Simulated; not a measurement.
Start of a relaxation of (CaTe)7/(NaI)7 rock salt (110) superlattice on NaI:

```xyz
28
Lattice="4.6174 0.0000 0.0000 0.0000 6.5300 0.0000 0.0000 0.0000 31.7749" Properties=species:S:1:pos:R:3 pbc="T T T"
Ca     0.0000     0.0000     0.0000
Te     0.0000     3.2650     0.0000
Ca     2.3087     3.2650     2.2306
Te     2.3087     0.0000     2.2306
Ca     0.0000     0.0000     4.4611
Te     0.0000     3.2650     4.4611
Ca     2.3087     3.2650     6.6917
Te     2.3087     0.0000     6.6917
Ca     0.0000     0.0000     8.9223
Te     0.0000     3.2650     8.9223
Ca     2.3087     3.2650    11.1528
Te     2.3087     0.0000    11.1528
Ca     0.0000     0.0000    13.3834
Te     0.0000     3.2650    13.3834
Na     2.3087     3.2650    15.6531
I      2.3087     0.0000    15.6531
Na     0.0000     0.0000    17.9617
I      0.0000     3.2650    17.9617
Na     2.3087     3.2650    20.2705
I      2.3087     0.0000    20.2705
Na     0.0000     0.0000    22.5792
I      0.0000     3.2650    22.5792
Na     2.3087     3.2650    24.8879
I      2.3087     0.0000    24.8879
Na     0.0000     0.0000    27.1966
I      0.0000     3.2650    27.1966
Na     2.3087     3.2650    29.5053
I      2.3087     0.0000    29.5053
```

All values below come from PBE (plane waves to 420 eV, PAW). Spin–orbit coupling is left out. Its k-point mesh 5×4×1, Fermi–Dirac width 0.01 eV.

Held fixed: cell quantities a, b, angles; free forces relaxed under 0.02 eV/Å.

**Question.** What does it relax into, and how much energy is released?

**Answer.** The energy falls by 0.087 eV, and the end has space group Pmmm, which the start had and the run cannot lower.

```xyz
28
Lattice="4.6174 0.0000 0.0000 0.0000 6.5300 0.0000 0.0000 0.0000 31.8728" Properties=species:S:1:pos:R:3 pbc="T T T"
Ca     0.0000     0.0000     0.1156
Te     0.0000     3.2650     0.0246
Ca     2.3087     3.2650     2.2067
Te     2.3087     0.0000     2.2510
Ca     0.0000     0.0000     4.4990
Te     0.0000     3.2650     4.4811
Ca     2.3087     3.2650     6.7123
Te     2.3087     0.0000     6.7123
Ca     0.0000     0.0000     8.9257
Te     0.0000     3.2650     8.9435
Ca     2.3087     3.2650    11.2179
Te     2.3087     0.0000    11.1736
Ca     0.0000     0.0000    13.3090
Te     0.0000     3.2650    13.4000
Na     2.3087     3.2650    15.5758
I      2.3087     0.0000    15.6824
Na     0.0000     0.0000    18.1005
I      0.0000     3.2650    18.0355
Na     2.3087     3.2650    20.3104
I      2.3087     0.0000    20.3403
Na     0.0000     0.0000    22.6487
I      0.0000     3.2650    22.6487
Na     2.3087     3.2650    24.9870
I      2.3087     0.0000    24.9572
Na     0.0000     0.0000    27.1970
I      0.0000     3.2650    27.2619
Na     2.3087     3.2650    29.7216
I      2.3087     0.0000    29.6151
```
